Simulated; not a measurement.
Reference: ZnS (F-43m), r2SCAN with spin-orbit coupling, rigid bands (plane waves, PAW); axes and stresses refer to this cell.

```
ZnS
1.0
    0.00000     2.67826     2.67826
    2.67826     0.00000     2.67826
    2.67826     2.67826     0.00000
Zn S
1 1
Direct
  0.00000   0.00000   0.00000
  0.25000   0.25000   0.25000
```

The band gap comes out as 2.77 eV. The hole conductivity mass is 0.85 mₑ and the Seebeck coefficient, n-type 1e19 cm⁻³ is -117 μV/K.

| Change | band gap | hole conductivity mass | Seebeck coefficient, n-type 1e19 cm⁻³ |
|---|---|---|---|
| biaxial stress in (001) of -1 GPa (compression positive) | ? | 0.76 mₑ | -117 μV/K |
| biaxial stress in (001) of 1 GPa (compression positive) | 2.78 eV | 0.75 mₑ | -118 μV/K |
| hydrostatic pressure of -2 GPa (compression positive) | ? | 0.88 mₑ | -115 μV/K |
| hydrostatic pressure of 1 GPa (compression positive) | 2.83 eV | 0.84 mₑ | -118 μV/K |
| hydrostatic pressure of 2 GPa (compression positive) | 2.88 eV | ? | -119 μV/K |
| uniaxial stress along [001] of -1 GPa (compression positive) | 2.72 eV | 0.77 mₑ | ? |

### Question
Fill in the missing entries.

### Answer

- biaxial stress in (001) of -1 GPa (compression positive), band gap: 2.69 eV
- hydrostatic pressure of -2 GPa (compression positive), band gap: 2.65 eV
- hydrostatic pressure of 2 GPa (compression positive), hole conductivity mass: 0.82 mₑ
- uniaxial stress along [001] of -1 GPa (compression positive), Seebeck coefficient, n-type 1e19 cm⁻³: -117 μV/K

Masses are for dilute carriers at 300 K, harmonic means over directions unless an axis is named. Seebeck coefficients are for the stated density at 300 K, with one relaxation time for all states and whether or not that doping can be reached. Stresses and pressures are the targets of the relaxation, which was done with PBEsol; r2SCAN gives the bands on those cells.  The structure type is held under load, also where the real crystal would transform.
